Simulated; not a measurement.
Take CdGeAs2 in the chalcopyrite structure (space group I-42d, No. 122; a = 5.942 Å, c = 11.312 Å) as the base. Axes: x, y, z lie along a, b, c of the conventional cell.

Structures relaxed with PBEsol (PAW, no spin-orbit coupling).

Base:

Simulated powder pattern, Mo Kα, λ = 0.71073 Å (kinematic, ideal powder, no thermal factors, no anomalous dispersion; the 14 strongest lines at most, above 2 %, up to 2θ = 40°):

| 2θ (°) | I/Imax (%) | hkl |
|---|---|---|
| 12.10 | 100 | (112) |
| 15.79 | 3.8 | (211) |
| 19.48 | 28 | (220) |
| 19.98 | 53 | (204) |
| 22.99 | 35 | (312) |
| 23.85 | 16 | (116) |
| 27.68 | 9.5 | (400) |
| 29.11 | 4.4 | (008) |
| 30.31 | 7.2 | (332) |
| 30.97 | 14 | (316) |
| 34.38 | 18 | (424) |
| 35.27 | 9.0 | (228) |
| 36.28 | 7.6 | (512) |
| 36.85 | 3.7 | (336) |

One thing is altered: the cell is compressed by 1.50 % along z with no lateral relaxation, atoms relaxed at fixed cell.

### Question
Where do the lines fall after the change?

### Answer

Simulated powder pattern, Mo Kα, λ = 0.71073 Å (kinematic, ideal powder, no thermal factors, no anomalous dispersion; the 14 strongest lines at most, above 2 %, up to 2θ = 40°):

```json
[
 {"2θ (°)": "12.16", "d (Å)": "3.355", "I/Imax (%)": "100", "hkl": "(112)"},
 {"2θ (°)": "15.80", "d (Å)": "2.585", "I/Imax (%)": "3.8", "hkl": "(211)"},
 {"2θ (°)": "19.48", "d (Å)": "2.101", "I/Imax (%)": "28", "hkl": "(220)"},
 {"2θ (°)": "20.14", "d (Å)": "2.032", "I/Imax (%)": "52", "hkl": "(204)"},
 {"2θ (°)": "23.03", "d (Å)": "1.780", "I/Imax (%)": "35", "hkl": "(312)"},
 {"2θ (°)": "24.15", "d (Å)": "1.699", "I/Imax (%)": "16", "hkl": "(116)"},
 {"2θ (°)": "27.68", "d (Å)": "1.485", "I/Imax (%)": "9.6", "hkl": "(400)"},
 {"2θ (°)": "29.56", "d (Å)": "1.393", "I/Imax (%)": "4.3", "hkl": "(008)"},
 {"2θ (°)": "30.33", "d (Å)": "1.358", "I/Imax (%)": "7.3", "hkl": "(332)"},
 {"2θ (°)": "31.22", "d (Å)": "1.321", "I/Imax (%)": "14", "hkl": "(316)"},
 {"2θ (°)": "34.47", "d (Å)": "1.199", "I/Imax (%)": "18", "hkl": "(424)"},
 {"2θ (°)": "35.65", "d (Å)": "1.161", "I/Imax (%)": "8.8", "hkl": "(228)"},
 {"2θ (°)": "36.31", "d (Å)": "1.141", "I/Imax (%)": "7.7", "hkl": "(512)"},
 {"2θ (°)": "37.06", "d (Å)": "1.118", "I/Imax (%)": "3.7", "hkl": "(336)"}
]
```

The indices refer to the base's conventional cell; one index is shown for lines that coincide.

The cells carry an imposed strain or load. Stability against distortions was not tested.
